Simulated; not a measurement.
**GeTe (model structure, started from the rocksalt type, Fm-3m, No. 225, 2 atoms in the cell)**

All values below come from PBE-D3(BJ) (PAW).

Settings: plane-wave cutoff 500 eV, 12×12×12 k mesh, Fermi–Dirac smearing 0.05 eV, scalar-relativistic PAW data made under PBE.

Cell (relaxed at this level):

```cif
data_Ge4Te4
_chemical_formula_sum 'Te4 Ge4'
_space_group_name_H-M_alt 'Fm-3m'
_space_group_IT_number 225
_space_group_name_Hall '-F 4 2 3'
_cell_length_a 5.91977
_cell_length_b 5.91977
_cell_length_c 5.91977
_cell_angle_alpha 90.000
_cell_angle_beta 90.000
_cell_angle_gamma 90.000
loop_
_atom_site_label
_atom_site_type_symbol
_atom_site_symmetry_multiplicity
_atom_site_Wyckoff_symbol
_atom_site_fract_x
_atom_site_fract_y
_atom_site_fract_z
_atom_site_occupancy
Te1 Te 4 a 0.00000 0.00000 0.00000 1
Ge1 Ge 4 b 0.50000 0.50000 0.50000 1
```
(The calculation used a cell of 2 atoms; values per cell refer to that cell.)

```yaml
band_gap: 0.21 eV (on the SCF k mesh)
```

Note: a distance lies near a switch of the dispersion term, which can move the cell; the relaxation could raise the start's symmetry but not lower it, so the cell can be a saddle point.

Spin–orbit coupling is not included; with these elements it can move the gap by several tenths of an eV or more.

Cost on a shared machine: around 21 core-seconds (rough).

A model structure was made by putting elements into a prototype or built by hand; it is no filed structure, need not be a known phase, and can be a saddle point held by its symmetry.
